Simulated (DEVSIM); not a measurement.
System: Schottky contact on n-type In0.49Ga0.51P, at 350 K.

| layer (left to right) | material | thickness (μm) | Nd (cm⁻³) | τn (s) | τp (s) |
|---|---|---|---|---|---|
| 1 | In0.49Ga0.51P | 1.40 | 3.8e16 | 8.4e-10 | 8.4e-10 |

Left contact: Schottky, work function 5.31 eV, emission velocity 2e6 cm/s. Right contact: ohmic. Voltage is applied to the left contact. Recombination: SRH at mid-gap. Mobility is μmin + (μ − μmin)/(1 + (N/Nref)^α).

Constants are typed, rounded textbook-type inputs, not results; the design itself was drawn at random and stands for no fabricated device. Values at 300 K; Nc and Nv go as T^1.5, mobilities as T to minus their exponent, the gap by Varshni's rule with the affinity fixed.

```csv
parameter,In0.49Ga0.51P
gap (eV),1.89
affinity (eV),4
permittivity,11.8
Nc (cm⁻³),9e17
Nv (cm⁻³),1.3e19
μn (cm²/Vs),1500
μp (cm²/Vs),80
"μn,min",400
"μp,min",15
"Nref,n",2e16
"Nref,p",1.5e17
αn,0.7
αp,0.8
T exponent of μn,1.66
T exponent of μp,2
Varshni α (eV/K),0.0005
Varshni β (K),250
```

Model (solved in DEVSIM): 1D drift-diffusion, Boltzmann statistics, complete ionisation; no tunnelling, impact ionisation, image-force lowering or self-heating. Metal contacts follow the ideal Schottky-Mott rule: no Fermi-level pinning, no interface dipoles.

Give the dark forward current.


```json
[
 {"V (V)": "0.05", "J (A/cm²)": "2.2e-11"},
 {"V (V)": "0.15", "J (A/cm²)": "1.8e-10"},
 {"V (V)": "0.25", "J (A/cm²)": "1.2e-9"},
 {"V (V)": "0.35", "J (A/cm²)": "1.1e-8"},
 {"V (V)": "0.40", "J (A/cm²)": "4.0e-8"},
 {"V (V)": "0.50", "J (A/cm²)": "8.3e-7"},
 {"V (V)": "0.60", "J (A/cm²)": "2.1e-5"},
 {"V (V)": "0.70", "J (A/cm²)": "0.00058"},
 {"V (V)": "0.80", "J (A/cm²)": "0.016"},
 {"V (V)": "0.90", "J (A/cm²)": "0.43"},
 {"V (V)": "0.95", "J (A/cm²)": "2.2"},
 {"V (V)": "1.05", "J (A/cm²)": "57"},
 {"V (V)": "1.15", "J (A/cm²)": "730"},
 {"V (V)": "1.25", "J (A/cm²)": "2600"}
]
```
